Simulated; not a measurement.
Take TiAl (space group P4/mmm, No. 123; a = 2.824 Å, c = 4.075 Å; relaxed with 0.1 eV smearing) as the base. Axes: x, y, z lie along a, b, c of the conventional cell.

Level of theory: PBE (PAW; 420 eV plane waves; no spin-orbit coupling).

For the base:

The shortest interatomic distance comes out as 2.824 Å. The pressure is 0.0 GPa.

Modification: the cell is stretched by 2.50 % along z with no lateral relaxation, atoms relaxed at fixed cell.

Predict the new energy relative to the base.

The energy goes up by 5.2 meV/atom.

How does this affect the pressure?

The pressure (mean of the normal stresses, compression positive) goes from zero to -2.7 GPa.

The stretched cell carries an imposed strain; the base is relaxed. Whether these cells are dynamically stable was not tested. All final runs are without spin polarisation.
